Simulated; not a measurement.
The reference is Pt in the fcc (Cu type) structure (space group Fm-3m, No. 225; a = 3.9198 Å; relaxed with 0.1 eV smearing). Axes: x, y, z lie along the cube axes.

The values are results of PBEsol (plane waves to 420 eV, PAW, scalar-relativistic without spin-orbit coupling), not measurements.

For the base:

| Property | Result |
|---|---|
| Shortest interatomic distance | 2.772 Å |

Perturbation: biaxial strain −1.25 %, plane normal [111], relaxed out of plane (Cartesian); in-plane vectors clamped, the third vector and the atoms free.

Task: Estimate the effect on the shortest interatomic distance and energy relative to the base.

Result: The shortest interatomic distance drops by 0.035 Å, from 2.772 Å to 2.737 Å; the energy rises by 5.8 meV/atom.

Whether these cells are dynamically stable was not tested. All final runs are without spin polarisation.

The program is a quantum-chemistry and plane-wave code.
